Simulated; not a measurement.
**InP: response to strain**

Consider InP in the zinc blende structure (space group F-43m, No. 216; a = 5.9598 Å). Axes: x, y, z lie along the cube axes.

Strains are applied to the cell and any free atomic positions relax; under biaxial strain the out-of-plane vector relaxes too; under stress the whole cell relaxes.

Method: PBE, no SOC, earlier PAW set.

```tsv
variant	band gap	space group	shortest interatomic distance
base	0.44 eV	F-43m (No. 216)	2.581 Å
biaxial strain −0.79 %, plane normal [001], relaxed out of plane	___	I-4m2 (No. 119)	2.574 Å
biaxial strain +0.48 %, plane normal [111], relaxed out of plane	0.37 eV	R3m (No. 160)	2.582 Å
uniaxial strain ε_xx = −3.90 %	___	I-4m2 (No. 119)	2.548 Å
uniaxial stress, 5 GPa compression along z	0.11 eV	I-4m2 (No. 119)	2.566 Å
uniaxial stress, 3 GPa tension along x	0.22 eV	I-4m2 (No. 119)	2.597 Å
```

Task: Complete the table.

Result: 
- biaxial strain −0.79 %, plane normal [001], relaxed out of plane, band gap: 0.45 eV
- uniaxial strain ε_xx = −3.90 %, band gap: 0.53 eV

Beyond what the load breaks, stability against distortions was not tested. The zero or small gap of InP under uniaxial stress, 5 GPa compression along z and InP under uniaxial stress, 3 GPa tension along x can change with the level of theory.
